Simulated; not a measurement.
PBE against r2SCAN: MgB2, isotropic strain −1.45 %

Base system: MgB2 (space group P6/mmm, No. 191; a = 3.0753 Å, c = 3.5248 Å; relaxed with 0.1 eV smearing).

(Cell as relaxed with PBE.)

Levels (PAW): PBE (420 eV, scalar-relativistic without spin-orbit coupling); r2SCAN (500 eV, scalar-relativistic without spin-orbit coupling).

Each level relaxes its own structure.

```csv
base,PBE,r2SCAN
volume per atom,9.62 Å³,9.55 Å³
lattice parameter a,3.075 Å,3.069 Å
band gap,zero,zero
```

The change: every lattice vector is shortened by 1.45 %, atoms relaxed at fixed cell.

| quantity | PBE | r2SCAN |
|---|---|---|
| band gap | zero | … |
| pressure (mean of the normal stresses, compression positive) | 7.2 GPa | … |
| energy relative to the base (free energy F) | +9.0 meV/atom | … |

Q: Given the PBE results, estimate those of r2SCAN.

A: 
- band gap, r2SCAN: zero
- pressure (mean of the normal stresses, compression positive), r2SCAN: 7.4 GPa
- energy relative to the base (free energy F), r2SCAN: +9.2 meV/atom

PBE's pressure lies 0.2 GPa below r2SCAN's; the two agree on the band gap. Neither level is exact; r2SCAN is the comparison here, not a measurement.

Stability against distortions was not tested. The final runs are not spin-polarised.
